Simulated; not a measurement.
A periodic model of liquid or glassy (it is in mid-quench) In9Ga9Zn9O36H4: The frame is taken from the quench, at a set temperature of 1667 K (mean kinetic temperature of the ramp that ends there 1798 K), run with the CHGNet potential and a short-range wall. O atoms were pushed apart under 1.9 Å during the dynamics, to hinder bonds among them. The volume is set by the preparation, not predicted. It is a model cell: composition and starting density were chosen by hand, and all elements were melted together. Formal charges leave 4 electrons over. The stretch lasted under a few ps.

```
Ga9In9Zn9H4O36
1.0
    9.34170     0.00000     0.00000
    0.00000     9.34170     0.00000
    0.00000     0.00000     9.34170
In Ga Zn O H
9 9 9 36 4
Direct
  0.18007   0.43949   0.08484
  0.77504   0.60137   0.55518
  0.02956   0.84662   0.90742
  0.24010   0.94380   0.18321
  0.33231   0.26263   0.41228
  0.69861   0.27620   0.81568
  0.02850   0.48858   0.76306
  0.45482   0.61779   0.61284
  0.06973   0.16828   0.65977
  0.27344   0.92157   0.53655
  0.33826   0.02115   0.89662
  0.38747   0.68812   0.00629
  0.58091   0.97516   0.66307
  0.68410   0.62597   0.90239
  0.46632   0.22037   0.12559
  0.77320   0.18719   0.12628
  0.07371   0.71683   0.54298
  0.55347   0.51837   0.25345
  0.24719   0.64328   0.30386
  0.99152   0.16357   0.96239
  0.01616   0.12855   0.30042
  0.71483   0.96126   0.06096
  0.86809   0.67106   0.19991
  0.63252   0.29963   0.46836
  0.90327   0.91164   0.41100
  0.57136   0.88648   0.31388
  0.97479   0.38428   0.33276
  0.77584   0.10738   0.94276
  0.57463   0.10703   0.21676
  0.58862   0.63341   0.40642
  0.30609   0.13659   0.05414
  0.28259   0.05968   0.35992
  0.49628   0.66177   0.84288
  0.75600   0.88451   0.23376
  0.39826   0.51780   0.11720
  0.50610   0.34569   0.30572
  0.40466   0.36765   0.59542
  0.27075   0.46753   0.87645
  0.51930   0.96009   0.85401
  0.69643   0.15123   0.62356
  0.68997   0.58022   0.10143
  0.77476   0.47984   0.74485
  0.00573   0.32122   0.12329
  0.94741   0.28279   0.79548
  0.17474   0.45842   0.31184
  0.72362   0.82311   0.64159
  0.02552   0.65810   0.04232
  0.26103   0.82583   0.93814
  0.14882   0.39981   0.59543
  0.79075   0.79035   0.90276
  0.76770   0.40491   0.35114
  0.20205   0.81259   0.35244
  0.47965   0.88782   0.52453
  0.94725   0.22456   0.46194
  0.02541   0.99202   0.10545
  0.28344   0.72708   0.60301
  0.92696   0.67902   0.39153
  0.96988   0.69013   0.70989
  0.14566   0.01724   0.81439
  0.42832   0.79332   0.18418
  0.49814   0.27558   0.93205
  0.31854   0.13486   0.64609
  0.04356   0.93239   0.54282
  0.32856   0.37789   0.87535
  0.38353   0.22394   0.66961
  0.31263   0.38423   0.66212
  0.74396   0.81286   0.74757
```

These are PBE, scalar-relativistic without spin-orbit coupling (plane waves to 420 eV, PAW) values and carry that method's errors. Sampling: the zone centre alone; Fermi-Dirac width 0.1 eV; no spin polarisation.

Q: What static pressure (without the ions' kinetic part) does the frame have on this sampling and cutoff?

A: 6.13 GPa

Q: List the forces that the calculation returns.

A: 
```
atom     Fx     Fy     Fz
----  -----  -----  -----
In1   -0.05   1.20  -0.92
In2   -0.68   0.40  -1.72
In3   -0.96  -1.98   0.55
In4    0.33  -0.79  -2.41
In5   -2.60   1.13   1.09
In6   -1.02  -0.26  -0.63
In7    1.15  -0.97   0.82
In8    2.29  -1.12   0.40
In9    0.74   0.02  -2.75
Ga10   1.05   0.71  -1.70
Ga11   0.09  -0.71  -1.73
Ga12   0.52   0.44   0.07
Ga13   1.34   0.69   0.94
Ga14   0.45  -0.34   0.90
Ga15  -0.24   2.35  -3.05
Ga16   0.20   2.69   3.57
Ga17   1.14   0.63  -0.53
Ga18   2.50   2.84  -2.53
Zn19   1.20  -2.68  -0.88
Zn20   0.94  -0.26   0.92
Zn21  -0.30  -0.58  -1.43
Zn22  -1.09  -3.23  -2.31
Zn23  -0.58  -0.22  -2.46
Zn24   2.34  -1.29   0.62
Zn25  -2.14  -0.43  -1.73
Zn26  -1.41  -0.46   0.79
Zn27  -0.69   1.34   0.46
O28    0.72  -0.01  -1.23
O29    2.31  -3.04   1.01
O30   -0.51   0.68   1.53
O31   -1.77  -0.52   0.83
O32   -0.45   1.40   1.41
O33    1.24  -0.81  -0.64
O34    2.02  -1.21   2.36
O35   -0.66   0.42   0.55
O36   -1.61  -2.38   0.17
O37    1.43   2.17   1.44
O38   -1.60  -0.16  -0.20
O39    0.00   0.74  -0.57
O40   -1.79   0.09  -0.39
O41    0.13  -0.23   0.28
O42   -1.22   1.13   1.12
O43   -0.38  -1.41  -0.35
O44   -0.32  -0.24   1.61
O45    0.61  -0.85   0.33
O46   -0.34   0.11  -0.83
O47    0.47  -1.10   0.63
O48    0.22  -0.04   1.26
O49   -0.74  -0.27   0.86
O50    0.22   1.30   0.68
O51   -0.24   1.24   0.90
O52   -1.76   1.45   2.09
O53   -0.67   0.75  -1.55
O54    1.14  -1.78   0.53
O55    0.33   0.68   0.61
O56   -4.95   1.00   0.14
O57    0.49   0.24   2.38
O58    0.74   0.31  -0.55
O59   -1.26   1.18  -0.05
O60   -0.33   0.46  -0.63
O61    1.19   0.54  -0.05
O62    0.30  -0.44   0.26
O63    1.64   0.32   1.43
H64    0.50   0.27   0.10
H65   -0.65  -1.47  -0.45
H66    0.03   0.20  -1.81
H67    1.01   0.16   0.46
```
(forces in eV/Å)
